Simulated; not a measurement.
The parent structure is GaSb in the zinc blende structure (space group F-43m, No. 216; a = 6.2141 Å). Axes: x, y, z lie along the cube axes.

Now apply this change: compressive biaxial strain of 1.11 % in the plane normal to [111], as in epitaxy on a mismatched substrate; the out-of-plane cell vector and the atoms relax.

Levels (PAW, earlier PAW set): PBE (420 eV, scalar-relativistic without spin-orbit coupling); r2SCAN (500 eV, scalar-relativistic without spin-orbit coupling); PBE+SOC (420 eV, noncollinear with spin-orbit coupling).

One geometry, relaxed with PBE, under each level:

```json
[
 {"level": "PBE", "band gap": "zero", "pressure": "0.8 GPa"},
 {"level": "r2SCAN", "band gap": "0.21 eV", "pressure": "-1.1 GPa"},
 {"level": "PBE+SOC", "band gap": "zero", "pressure": "0.9 GPa"}
]
```

Single points use the geometry relaxed with PBE. Their cutoffs differ, which shifts pressures a little. The spin-orbit shifts are approximate. Spin-orbit coupling, missing from the scalar runs, can matter with Sb. Whether these cells are dynamically stable was not tested. The runs without spin-orbit coupling are not spin-polarised. Gaps under 0.05 eV, about the width of the smearing, are given as zero. A zero or small gap of GaSb can be the functional's error rather than a property of the material.
